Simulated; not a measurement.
Base system: Cu in the fcc (Cu type) structure (space group Fm-3m, No. 225; relaxed with 0.1 eV smearing).

```yaml
crystal:
  lattice:
    - [0.00000, 1.78189, 1.78189]
    - [1.78189, 0.00000, 1.78189]
    - [1.78189, 1.78189, 0.00000]
  atoms:
    - { symbol: Cu, position: [0.00000, 0.00000, 0.00000] }
```

Cartesian axes are those of the cell as printed.

The values are results of PBEsol, no SOC, not measurements.

Strains are applied to the cell and any free atomic positions relax; under biaxial strain the out-of-plane vector relaxes too.

One change was made to it. Results:

| quantity | base | after |
|---|---|---|
| energy relative to the base (free energy F) | 0 meV/atom | +2.7 meV/atom |
| shortest interatomic distance | 2.520 Å | 2.482 Å |
| pressure (mean of the normal stresses, compression positive) | 0.0 GPa | 1.8 GPa |

### Question
What was done to the base?
A. biaxial strain +1.00 %, plane normal [001], relaxed out of plane
B. biaxial strain +1.50 %, plane normal [001], relaxed out of plane
C. biaxial strain −1.50 %, plane normal [001], relaxed out of plane
D. biaxial strain −1.00 %, plane normal [001], relaxed out of plane
E. biaxial strain +2.50 %, plane normal [001], relaxed out of plane

### Answer
C, biaxial strain −1.50 %, plane normal [001], relaxed out of plane. For comparison, the pressure in the other runs: biaxial strain +1.00 %, plane normal [001], relaxed out of plane gives -0.9 GPa; biaxial strain −1.00 %, plane normal [001], relaxed out of plane gives 1.1 GPa; biaxial strain +1.50 %, plane normal [001], relaxed out of plane gives -1.3 GPa; biaxial strain +2.50 %, plane normal [001], relaxed out of plane gives -1.8 GPa.

Whether these cells are dynamically stable was not tested. The final runs are not spin-polarised.
